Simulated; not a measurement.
A periodic cell of Li2O (antifluorite) whose third vector is tilted, so that it holds one planar fault; atoms relaxed along the normal.

```xyz
18
Lattice="3.2712 0.0000 0.0000 -1.6356 2.8330 0.0000 0.0000 4.0921 16.0256" Properties=species:S:1:pos:R:3 pbc="T T T"
O      0.0000     0.0000    14.4425
Li     0.0000     0.0000     0.9761
Li     0.0000     0.0000     4.7996
O      0.0000     1.8886     1.5831
Li     0.0000     1.8886     3.5276
Li     0.0000     1.8886    15.0496
O      1.6356     0.9443     4.1647
Li     1.6356     0.9443     6.0945
Li     1.6356     0.9443     2.2359
O      0.0000     0.0000     6.7300
Li     0.0000     0.0000     8.6600
Li     0.0000     0.0000    12.4980
O      0.0000     1.8886     9.2957
Li     0.0000     1.8886    11.2260
Li     0.0000     1.8886     7.3657
O      1.6356     0.9443    11.8609
Li     1.6356     0.9443    13.7898
Li     1.6356     0.9443     9.9311
```

k-points: Γ-centred 9×9×2 mesh; occupations: Fermi-Dirac, 0.050 eV; spin polarisation not allowed. No spin-orbit coupling.

By how much is the crystal slipped, and what fault energy does the program with PBE give against the unslipped cell?

On the {111} plane the upper crystal moved by 13/18 of 1/2<112>, a shift of (0.00, 4.09) Å; the fault energy is 1460 mJ/m² at the held height of the stack.
